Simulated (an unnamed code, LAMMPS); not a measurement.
Random Si-Ge alloy, 4x4x4 cubic cells, lattice parameter by Vegard's rule

Cell 22.15 × 22.15 × 22.15 Å, Si392Ge120, 512 atoms. Prepared with Tersoff's 1989 multicomponent potential (SiCGe.tersoff) (LAMMPS): minimisation of the atoms' positions in this fixed cell, which the potential finds stretched (pressure -2.6 GPa). 

That structure was relaxed on for 2 steps in the same cell, with forces of some 0.01 eV/Å left on many atoms, with the unnamed code with PBE, support functions at accuracy medium on the grid of 370 eV. Basis: localised support functions (accuracy medium) on a full density matrix. k-points: zone centre alone; occupations: Fermi-Dirac, 0.020 eV; spin polarisation not allowed. Scalar-relativistic, no spin-orbit coupling.

**Question.** What does DFT change in the classical structure?

**Answer.** The energy falls by 0.4 meV an atom over 2 steps; atoms move by 0.011 Å root mean square, 0.02 Å at most.
| quantity | classical minimum | after DFT steps |
|---|---|---|
| 4-fold atoms (%) | 100.0 | 100.0 |
| spread of bond angles (°) | 0.9 | 1.0 |
